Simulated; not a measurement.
# Effect of biaxial strain −2.08 %, plane normal [111], relaxed out of plane on Ge

Start from Ge in the diamond structure (space group Fd-3m, No. 227; a = 5.762 Å). Axes: x, y, z lie along the cube axes.

One thing is altered: compressive biaxial strain of 2.08 % in the plane normal to [111], as in epitaxy on a mismatched substrate; the out-of-plane cell vector and the atoms relax.

All numbers come from PBE, no spin-orbit coupling. Γ-centred 14×14×14 mesh, Fermi–Dirac width 0.05 eV.

The volume per atom decreases by 0.81 Å³ (23.91 Å³ → 23.10 Å³) and the space group changes from Fd-3m (No. 227) to R-3m (No. 166). The shortest interatomic distance falls by 0.035 Å (2.495 Å → 2.460 Å) and the energy rises by 10 meV/atom. The pressure (mean of the normal stresses, compression positive) goes from zero to 2.2 GPa and the band gap stays zero. The out-of-plane strain comes out as +0.76 % (rough) and the mean in-plane stress (compression positive) comes out as +3.4 GPa (rough).

Final structure (turned so that z lies along the plane normal):

```yaml
crystal:
  lattice:
    - [3.98938, 0.00000, 0.00000]
    - [1.99469, 3.45490, 0.00000]
    - [1.99469, -1.15163, 3.35176]
  atoms:
    - { symbol: Ge, position: [0.99750, 0.00125, 0.00374] }
    - { symbol: Ge, position: [0.50250, 0.24875, 0.74626] }
```

Without a gap, meshes like the base's 14×14×14 leave anisotropic stresses uncertain by several tenths of a GPa, and small strain energies with them. No phonon test of stability was made. A zero or small gap of Ge can be the functional's error rather than a property of the material.
